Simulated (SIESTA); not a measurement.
## Refining one setting for TiSe₂ (P-3m1, 3 atoms in the cell)

```
CELL_PARAMETERS angstrom
      3.47441     0.00000     0.00000
     -1.73721     3.00893     0.00000
      0.00000     0.00000     6.20100
ATOMIC_POSITIONS crystal
  Ti 0.00000 0.00000 0.00000
  Se 0.33333 0.66667 0.23993
  Se 0.66667 0.33333 0.76007
```

Method of the run: GGA PBE, numerical atomic orbitals TZP, PseudoDojo PBE standard norm-conserving potentials (rewritten from UPF to PSML) (SIESTA 5.4.2).

The starting cell comes from a database of computed structures (which also holds hypothetical and non-ambient phases and stackings), without a prior relaxation at this level. Its lattice was rescaled by a random factor within 2.5 % of one. Spin polarisation is off, so a magnetic state, if there is one, cannot be reached. Values carry the incompleteness of an atom-centred basis. In the base run, with a pressure of about 7 GPa the cell is away from its equilibrium volume at this level. In the base run, forces exceed 1 eV/Å.

Held fixed: XC.functional = GGA; XC.authors = PBE; potentials = PseudoDojo PBE standard; PAO.BasisSize = TZP; PAO.EnergyShift = 0.01 Ry; MeshCutoff = 300 Ry; kgrid.MonkhorstPack = 9 9 5; OccupationFunction = FD; ElectronicTemperature = 1160.45 K; MaxSCFIterations = 150; SCF.Mixer.Method = Pulay; SCF.Mixer.Weight = 0.2; SCF.Mixer.History = 8. The free energy is the only convergence test in every row: SCF.DM.Converge = false; SCF.H.Converge = false; SCF.FreeE.Converge = true.

ΔF is the free energy per atom less that of the last row (1.0E-12 eV).

```csv
SCF.FreeE.Tolerance,ΔF (meV/atom),pressure (GPa),largest force (eV/Å),iterations
1.0E-01 eV,41.0,6.77,1.353,7
1.0E-02 eV,0.12,7.04,1.215,9
1.0E-03 eV,0.12,7.04,1.215,9
1.0E-04 eV,0.00,7.07,1.207,11
1.0E-05 eV,0.00,7.07,1.207,12
1.0E-06 eV,0.00,7.07,1.207,12
1.0E-08 eV,0.00,7.07,1.207,14
1.0E-10 eV,0.00,7.07,1.207,26
1.0E-12 eV,0.00,7.07,1.207,53
```

Largest force within 0.02 eV/Å of the last row: from SCF.FreeE.Tolerance = 1.0E-02 eV on; the one before it is off by 0.15 eV/Å. The value it settles on is 1.207 eV/Å at this level of theory and with the other settings as held.

Energy within 2 meV/atom of the last row: from SCF.FreeE.Tolerance = 1.0E-02 eV on; the one before it is off by 41 meV/atom.
